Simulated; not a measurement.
**MgTe, response to strain**

The reference is MgTe in the zinc blende structure (space group F-43m, No. 216; a = 6.509 Å). Axes: x, y, z lie along the cube axes.

Strains are applied to the cell and any free atomic positions relax.

All numbers come from PBE (plane waves to 420 eV, PAW, no SOC).

Candidates:
(a) uniaxial strain ε_zz = −1.50 %
(b) uniaxial strain ε_zz = +3.00 %
(c) uniaxial strain ε_zz = +2.00 %

Notes on the quantities. energy relative to the base: free energy F.

Order them by energy relative to the base, highest first.

(b) uniaxial strain ε_zz = +3.00 % (+4.3 meV/atom), (c) uniaxial strain ε_zz = +2.00 % (+1.9 meV/atom), (a) uniaxial strain ε_zz = −1.50 % (+1.1 meV/atom)

Stability against distortions was not tested.

The program is a first-principles code.
